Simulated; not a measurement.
Starting geometry of a relaxation of a model of amorphous silicon-doped hafnium dioxide (Hf18O38Si), as a machine-learned potential (CHGNet) left it. It is a model cell: composition and starting density were chosen by hand, and all elements were melted together.

```
Hf18O38Si
1.0
    9.05510     0.00000     0.00000
    0.00000     9.05510     0.00000
    0.00000     0.00000     9.05510
Hf O Si
18 38 1
Direct
  0.59638   0.36723   0.70109
  0.76462   0.32442   0.07675
  0.93043   0.51513   0.73382
  0.24299   0.28096   0.58949
  0.24754   0.64902   0.38101
  0.50626   0.08724   0.00701
  0.54422   0.69418   0.13617
  0.27807   0.57119   0.84835
  0.02132   0.96800   0.57320
  0.40328   0.91020   0.61816
  0.49371   0.35920   0.33101
  0.23157   0.96306   0.20997
  0.73283   0.64014   0.48186
  0.95936   0.67944   0.06532
  0.72777   0.82740   0.78313
  0.84961   0.27957   0.45442
  0.64379   0.97000   0.35632
  0.13638   0.33184   0.17175
  0.81863   0.31894   0.69196
  0.47609   0.59977   0.36071
  0.06879   0.67021   0.87651
  0.54681   0.96614   0.80163
  0.46820   0.23802   0.54148
  0.42073   0.23198   0.16366
  0.30072   0.71773   0.61364
  0.74114   0.75980   0.29389
  0.75338   0.74640   0.98723
  0.12465   0.85466   0.41094
  0.83470   0.03685   0.47036
  0.66221   0.42412   0.47588
  0.38810   0.43098   0.71921
  0.56539   0.92563   0.14901
  0.61968   0.83592   0.55946
  0.88188   0.47471   0.96641
  0.24371   0.44556   0.01772
  0.12579   0.42419   0.71648
  0.67071   0.19684   0.30880
  0.26113   0.41051   0.39360
  0.91920   0.51265   0.50443
  0.91744   0.97791   0.81448
  0.69014   0.58941   0.71573
  0.77726   0.09485   0.03906
  0.88975   0.76494   0.62923
  0.42041   0.96501   0.40197
  0.59910   0.27877   0.90697
  0.07958   0.58663   0.22692
  0.62410   0.47256   0.16275
  0.30672   0.00620   0.00997
  0.23317   0.05037   0.65495
  0.04012   0.19845   0.53812
  0.32431   0.75377   0.20226
  0.01895   0.90904   0.09201
  0.04109   0.19493   0.00899
  0.91926   0.33375   0.24596
  0.16922   0.14997   0.29220
  0.45310   0.67085   0.93950
  0.94500   0.04477   0.98552
```

The numbers are results of PBE, scalar-relativistic without spin-orbit coupling (plane waves to 420 eV, PAW), not measurements. Sampling: the zone centre alone; Fermi-Dirac width 0.02 eV; no spin polarisation. The cell may change its volume and shape.

Neighbours within Hf-Hf 3.34 Å, Hf-O 2.74 Å, Hf-Si 2.89 Å, O-O 1.58 Å, O-Si 2.12 Å, Si-Si 2.60 Å count as bonded. Two cations that share two anions don't count as bonded, nor two that share one unless they lie closer than Hf-Hf 3.25 Å, Hf-Si 2.81 Å, Si-Si 2.38 Å.

Task: What does the relaxation do?

Result: The energy falls by 20 meV/atom in 17 steps, and the largest force component goes from 0.36 to 0.011 eV/Å. Self-consistency was reached. The volume changes by -1.2 %, to 733.3 Å³ (the energy change holds a step of up to some meV/atom where a fresh plane-wave basis is taken at the new cell). Stress components of up to 0.0 GPa stay. Mean coordination at one set of cut-offs (metal atoms count anions alone where O, N, F or Cl are present): Hf 6.22 to 6.28, O 3.05 to 3.08, Si 4.00 to 4.00.

Task: Which 12 atoms move most, and how (Å, apart from the cell's own change and a common shift)?

Result: 
| atom | dx | dy | dz |
|---|---|---|---|
| Hf12 | 0.51 | 0.22 | 0.01 |
| O31 | -0.07 | -0.25 | 0.32 |
| O53 | -0.33 | 0.21 | -0.04 |
| O24 | 0.10 | -0.36 | 0.13 |
| O35 | 0.12 | -0.02 | 0.25 |
| O20 | -0.15 | -0.06 | -0.22 |
| O48 | 0.04 | 0.08 | -0.23 |
| O51 | -0.14 | 0.05 | -0.18 |
| O55 | -0.14 | -0.08 | -0.16 |
| Hf13 | 0.22 | 0.02 | -0.04 |
| Hf18 | -0.19 | 0.04 | 0.09 |
| Hf6 | 0.05 | -0.04 | -0.19 |
